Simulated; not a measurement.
Results of PBEsol-D3(BJ) (plane waves, PAW) for L1₀ (CuAu-type) FePd.

Settings: plane-wave cutoff 520 eV, 20×20×16 k mesh (along the axes of the cell as run), Fermi–Dirac smearing 0.05 eV, spin-polarised with parallel moments, scalar-relativistic PAW data made under PBE.

Response to compression and expansion (c/a stays at 1.393):

Shape and atoms are relaxed at each volume.

| V (Å³/atom) | P (GPa) | moment (μB per cell of 2 atoms) |
|---|---|---|
| 12.306 | 9.73 | 3.17 |
| 12.562 | 4.57 | 3.19 |
| 12.819 | 0.00 | 3.22 |
| 13.075 | -4.06 | 3.24 |
| 13.332 | -7.64 | 3.26 |

Note: the bulk modulus comes from volumes at which shape and atoms were relaxed.
